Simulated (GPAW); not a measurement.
## A worked fit of the energy against the vacuum, with one run withheld: a (111) slab of Pd (cut from a parent of space group no. 225; 3 atoms in the cell)

```xyz
3
Lattice="2.7589 0.0000 0.0000 1.3794 2.3893 0.0000 0.0000 0.0000 34.5053" Properties=species:S:1:pos:R:3 pbc="T T T"
Pd     1.3794     0.7964    15.0000
Pd     2.7589     1.5929    17.2527
Pd     0.0000     0.0000    19.5053
```

Level of theory: PBE, GPAW PAW datasets PBE (gpaw-data 1.0.1) (plane waves; GPAW).

Base settings: mode = pw; ecut = 550 eV; xc = PBE; kpts = 6 6 1; mesh shift (steps) = 0 0 0; occupations.name = fermi-dirac; occupations.width = 0.1 eV; nbands = -11; symmetry.symmorphic = false; symmetry.tolerance = 0.0005.

The last step of the ladder, which sets the zero, is vacuum between outermost atoms (Å) = 30.0.

The starting cell has typed, rounded lattice constants, without a prior relaxation at this level. The slab is cut from that crystal, and its faces are unrelaxed. Its lattice was rescaled by up to half a per cent. Spin polarisation is off. Without a gap this mesh is coarse (it stands for a supercell whose shortest in-plane vector is 17 Å).

The differences are negative here: closer images bind.

An empirical form: the interaction of two facing surfaces decays exponentially with the gap, by the tails of the wave functions or, on ionic faces, by the in-plane pattern of charges: ln|ΔF| = a + b·d. One k-point is taken across the vacuum.

```
vacuum (Å)  size of F less the last step's (meV/atom)  ln of it
----------  -----------------------------------------  --------
3.0                                            247.99     5.513
4.0                                             44.80     3.802
5.0                                                 ?         ?
6.0                                              1.18     0.166
7.0                                              0.16    -1.833
```

Q: Fit the line to the 4 rows given and predict the withheld one.

A: Means: x̄ = 5.0000, ȳ = 1.9120. Σ(x − x̄)(y − ȳ) = -18.33 and Σ(x − x̄)² = 10.00, so b = -1.833 and a = ȳ − b·x̄ = 11.077; the decay length is 0.55 Å. The largest residual of the fitted rows is 0.087. At x = 5.0 the line gives 1.912, that is 6.77 meV/atom. The run gave 7.19 meV/atom, a miss of 0.42 meV/atom (6 %). The table is a window of a longer ladder. The rows were chosen because the form fits them, the withheld one included, so this shows the method and is no test of the form.

Left out of this page: 6 runs of the series outside the window shown, repeating another row's setting, or not comparable.
